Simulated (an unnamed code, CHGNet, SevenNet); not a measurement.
**GePd₂ (P-62m, No. 189; cell taken from a computed entry): properties by level of theory**

| level (code) | lattice constant a (Å) | c axis length (Å) |
|---|---|---|
| CHGNet 0.3.0 | ? | ? |
| SevenNet-0 | 6.681 | 3.623 |
| SevenNet-l3i5 | 6.743 | ? |
| PBE (unnamed code) | 6.773 | ? |
| PBE-D3(BJ) (unnamed code) | 6.739 | 3.391 |

Q: Some entries are withheld; supply them.

A: 
- CHGNet 0.3.0, lattice constant a (Å): 6.638
- CHGNet 0.3.0, c axis length (Å): 3.688
- SevenNet-l3i5, c axis length (Å): 3.546
- PBE (unnamed code), c axis length (Å): 3.493

Caveats: the relaxation could not lower the start's symmetry, so the cell can be a saddle point above a distorted one (CHGNet 0.3.0, SevenNet-0, SevenNet-l3i5, PBE, PBE-D3(BJ)). The unnamed code's density-functional and Hartree–Fock values are scalar-relativistic unless marked +SOC, with PAW data made under PBE.

The computed numbers hold no vibrational or temperature effects.
